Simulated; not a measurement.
Data:

A slab with vacuum along the third vector:

```yaml
crystal:
  lattice:
    - [3.12342, 0.00000, 0.00000]
    - [0.00000, 4.41718, 0.00000]
    - [0.00000, 0.00000, 27.00000]
  atoms:
    - { symbol: N, position: [0.50000, 0.00000, 0.29391] }
    - { symbol: Ta, position: [0.50000, 0.50000, 0.30265] }
    - { symbol: N, position: [0.00000, 0.50000, 0.35712] }
    - { symbol: Ta, position: [0.00000, 0.00000, 0.34621] }
    - { symbol: N, position: [0.50000, 0.00000, 0.40713] }
    - { symbol: Ta, position: [0.50000, 0.50000, 0.41726] }
    - { symbol: N, position: [0.00000, 0.50000, 0.47463] }
    - { symbol: Ta, position: [0.00000, 0.00000, 0.46574] }
    - { symbol: N, position: [0.50000, 0.00000, 0.52537] }
    - { symbol: Ta, position: [0.50000, 0.50000, 0.53426] }
    - { symbol: N, position: [0.00000, 0.50000, 0.59287] }
    - { symbol: Ta, position: [0.00000, 0.00000, 0.58274] }
    - { symbol: N, position: [0.50000, 0.00000, 0.64288] }
    - { symbol: Ta, position: [0.50000, 0.50000, 0.65379] }
    - { symbol: N, position: [0.00000, 0.50000, 0.70609] }
    - { symbol: Ta, position: [0.00000, 0.00000, 0.69735] }
```

Model: (110) slab cut from rock-salt TaN, N8Ta8, 10.9 Å thick at the start; the positions above are the relaxed ones, with N and Ta shifted against each other in every layer, the middle ones too; 12x9x1 mesh, Fermi-Dirac 0.1 eV, dipole correction, all atoms relaxed; symmetry of the start imposed; no spin, no spin-orbit, no U.

**Question.** Estimate the work function of the top face that the program with PBE returns for this input.

**Answer.** 4.20 eV
